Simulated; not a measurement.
## BaTiO3: response to strain

Start from BaTiO₃ (space group P4mm, No. 99; a = 3.9851 Å, c = 4.2043 Å). Axes: x, y, z lie along a, b, c of the conventional cell.

Strains are applied to the cell and any free atomic positions relax; under biaxial strain the out-of-plane vector relaxes too; under stress the whole cell relaxes.

Method: PBE, PAW, 420 eV (spin-orbit coupling left out), earlier PAW set.

Notes on the quantities. pressure: mean of the normal stresses, compression positive; energy relative to the base: free energy F.

| change | width of the top valence band | pressure | energy relative to the base | band gap |
|---|---|---|---|---|
| base | 1.39 eV | 0.00 GPa | 0 meV/atom | 1.85 eV |
| biaxial strain −0.81 %, plane normal [001], relaxed out of plane | [?] | [?] | [?] | [?] |
| biaxial strain −0.56 %, plane normal [001], relaxed out of plane | 1.45 eV | 0.83 GPa | +0.6 meV/atom | 1.86 eV |
| isotropic strain −2.12 % | 1.31 eV | 9.52 GPa | +23 meV/atom | 1.93 eV |
| isotropic strain −0.31 % | 1.39 eV | 1.19 GPa | +0.5 meV/atom | 1.86 eV |
| uniaxial strain ε_xx = +0.43 % | – | -0.63 GPa | +0.2 meV/atom | 1.84 eV |
| uniaxial stress, 3 GPa compression along z | 1.12 eV | – | +4.3 meV/atom | 1.84 eV |

What belongs in the blanks?


- biaxial strain −0.81 %, plane normal [001], relaxed out of plane, width of the top valence band: 1.50 eV
- biaxial strain −0.81 %, plane normal [001], relaxed out of plane, pressure: 1.20 GPa
- biaxial strain −0.81 %, plane normal [001], relaxed out of plane, energy relative to the base: +1.2 meV/atom
- biaxial strain −0.81 %, plane normal [001], relaxed out of plane, band gap: 1.87 eV

Stability under load was not tested beyond the relaxation. The final runs are not spin-polarised.
